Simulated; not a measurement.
Abridged output:

```
Pseudopotential: Ru, paw, valence charge 16
Pseudopotential: S, paw, valence charge 6
Crystal: 6 atoms, lattice volume = 96.962 Å³
Basis set: ecut = 420 eV, 1931 PW (Γ), exchange–correlation on 48×48×144 points (8 copies of the dense FFT grid, shifted against one another)
Bands: 34, of which v1, the nominal top of the filled ones, is band 28 counted from 1 (27 counted from 0)
Symmetry: 24 space group operations
k-points: 99 of 1445
Functional: x = pbesol(κ = 0.804, μ = 0.12345679012345678), c = pbesol(β = 0.046)
SCF iter   1: F=—  HF=-15175.885712 eV  |F-HF|=—  |Δ(HF+E_count)|=         —  Δρ=1.42e-2  dr2=3.43e-1  ethr=1.77e-3  ⟨swp⟩=6.6  Hψ=14342  notcnv=0
SCF iter   2: F=—  HF=-15175.851675 eV  |F-HF|=—  |Δ(HF+E_count)|=   3.40e-2  Δρ=7.99e-3  dr2=1.26e-1  ethr=6.13e-4  ⟨swp⟩=1.1  Hψ=4171  notcnv=0
SCF 1 converged in 9 iterations: F = -15175.831115 eV  dr2 = 4.15e-10
SCF converged after 9 iterations
Free energy (F): -15175.831115 eV
Internal energy: -15175.787194 eV  (E = F + TS)
E sigma→0 (E₀):  -15175.809155 eV
Entropy (-TS):   -0.043922 eV (-7.320 meV/atom)
Fermi energy:    12.695488 eV
  E_disp       = -2.146381  (pairwise vdW)
--- Forces (eV/Å), atoms counted from 1 ---
  atom   1  Ru    -0.00000000     0.00000000     0.00000000
  atom   2  Ru     0.00000000     0.00000000     0.00000000
  atom   3  S     -0.00000000     0.00000000    -0.00040671
  atom   4  S      0.00000000    -0.00000000    -0.00040671
  atom   5  S      0.00000000    -0.00000000     0.00040671
  atom   6  S     -0.00000000     0.00000000     0.00040671
--- Stress (GPa, compression-positive) ---
       -0.001240      -0.000000       0.000000
       -0.000000      -0.001240       0.000000
        0.000000       0.000000       0.007929
  P = ⅓ Tr σ = 0.0018 GPa (0.018 kbar)
```

Task: What was computed, and what are the main results?

Result: RuS2, 6 atoms in the cell, with plane-wave PAW DFT at the PBEsol-D3(BJ) level (420 eV), no spin-orbit coupling. The last SCF converged to F = -15175.831115 eV, or -2529.3052 eV per atom, at a pressure of 0.00 GPa. The total energy compares only with runs of the same code, potentials and settings.

No phonon test of stability was made. The final runs are not spin-polarised. The cell was made from MoS2 by this change: Mo → Ru; the result is a hypothetical phase, not in the database extracts checked. RuS2 has a high density of states at the Fermi level and may be magnetic at this level.
